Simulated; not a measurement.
Consider V2Ga5 (space group P4/mbm, No. 127; a = 8.854 Å, c = 2.644 Å). Axes: x, y, z lie along a, b, c of the conventional cell.

Level of theory: PBEsol/PAW, no spin-orbit coupling.

Strains are applied to the cell and any free atomic positions relax; under biaxial strain the out-of-plane vector relaxes too.

One change was made to it. Results:

The shortest interatomic distance increases by 0.020 Å, from 2.607 Å to 2.627 Å; the pressure (mean of the normal stresses, compression positive) goes from zero to -2.5 GPa; the band gap is still zero.

Q: Which of these changes matches the shifts?
A) uniaxial strain ε_yy = −1.41 %
B) isotropic strain −1.31 %
C) biaxial strain +0.38 %, plane normal [001], relaxed out of plane
D) biaxial strain +1.47 %, plane normal [001], relaxed out of plane

A: D, biaxial strain +1.47 %, plane normal [001], relaxed out of plane. For comparison, the pressure in the other runs: uniaxial strain ε_yy = −1.41 % gives 1.8 GPa; isotropic strain −1.31 % gives 5.6 GPa; biaxial strain +0.38 %, plane normal [001], relaxed out of plane gives -0.7 GPa.

Without a gap, meshes like the base's 5×5×14 leave anisotropic stresses uncertain by several tenths of a GPa, and small strain energies with them. Whether these cells are dynamically stable was not tested. Starting moments died away, wholly or in part, for the base; another magnetic solution may exist. All final runs are without spin polarisation.
